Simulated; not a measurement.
## (CaS)6/(ScAs)6 rock salt (001) superlattice on CaS

A (001) superlattice of 6 layers of CaS and 6 of ScAs (both in the rock salt type), in-plane lattice that of CaS; the cell holds Ca6S6Sc6As6.

The numbers are results of PBE (plane waves to 420 eV, PAW), not measurements. No spin–orbit coupling. Its k-point mesh 9×9×1, Fermi–Dirac width 0.05 eV.

```
Quantity                                                                                Result
-----------------------------------------------------------------------  ---------------------
period                                                                                 33.42 Å
in-plane lattice vector                                                                4.039 Å
strain of bulk ScAs held on this lattice, in plane and along the normal  +4.16 %, then -1.34 %
```

```xyz
24
Lattice="4.0389 0.0000 0.0000 0.0000 4.0389 0.0000 0.0000 0.0000 33.4189" Properties=species:S:1:pos:R:3 pbc="T T T"
Ca     0.0000     0.0000     0.0977
S      2.0194     2.0194     0.0309
Ca     2.0194     2.0194     2.9155
S      0.0000     0.0000     2.9351
Ca     0.0000     0.0000     5.7850
S      2.0194     2.0194     5.7770
Ca     2.0194     2.0194     8.6323
S      0.0000     0.0000     8.6403
Ca     0.0000     0.0000    11.5018
S      2.0194     2.0194    11.4822
Ca     2.0194     2.0194    14.3196
S      0.0000     0.0000    14.3864
Sc     0.0000     0.0000    17.1236
As     2.0194     2.0194    17.1814
Sc     2.0194     2.0194    19.8729
As     0.0000     0.0000    19.8420
Sc     0.0000     0.0000    22.5533
As     2.0194     2.0194    22.5741
Sc     2.0194     2.0194    25.2829
As     0.0000     0.0000    25.2621
Sc     0.0000     0.0000    27.9633
As     2.0194     2.0194    27.9942
Sc     2.0194     2.0194    30.7126
As     0.0000     0.0000    30.6548
```
